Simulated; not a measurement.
**InP: alloy series**

The reference is InP in the zinc blende structure (space group F-43m, No. 216; a = 5.907 Å).

The other end (x = 1) is AlP in the zinc blende structure (space group F-43m, No. 216): 20.56 Å³/atom, gap 1.93 eV.

Al replaces a fraction x of In; each row is one arrangement (x, atoms in the cell, starting space group or random), fully relaxed.

Calculations: r2SCAN (PAW; 500 eV plane waves; scalar-relativistic without spin-orbit coupling).

Notes on the quantities. bowing parameter b of this ordering: Eg = [1−x] Eg[0] + x Eg[1] − b x [1−x]; gap character: in this cell's own zone, which can be folded; deviation of the volume from the linear: Vegard-type) interpolation.

```csv
change,bowing parameter b of this ordering,gap character,deviation of the volume from the linear,density,mixing energy
base,–,direct at Γ,–,4.70 g/cm³,–
"x(Al) = 0.25, 8 atoms, P-4m2",-1.6 eV,direct at Γ,-0.6 %,4.23 g/cm³,+13 meV/atom
"x(Al) = 0.25, 8 atoms, I-42m",-2.2 eV,direct at Γ,-0.7 %,4.23 g/cm³,+3 meV/atom
"x(Al) = 0.25, 8 atoms, Cm",-1.7 eV,direct at Γ,-0.6 %,4.23 g/cm³,+12 meV/atom
"x(Al) = 0.5, 8 atoms, I-42d",-2.1 eV,direct at Γ,-1.0 %,3.69 g/cm³,0 meV/atom
"x(Al) = 0.5, 4 atoms, R3m",-0.8 eV,"indirect, Γ → F",-0.6 %,3.67 g/cm³,+29 meV/atom
"x(Al) = 0.75, 8 atoms, Amm2",0.0 eV,"indirect, Γ → T",-0.5 %,3.05 g/cm³,+18 meV/atom
"x(Al) = 0.75, 8 atoms, P-4m2",-0.9 eV,…,-0.6 %,3.05 g/cm³,+13 meV/atom
```

Task: Fill in the withheld entries from the trend.

Result: 
- x(Al) = 0.75, 8 atoms, P-4m2, gap character: indirect, Γ → M

Each cell is one ordered arrangement of few atoms, which overstates ordering effects compared with a random alloy. Whether these cells are dynamically stable was not tested. Labels are those of the standard path for the cell's own space group.
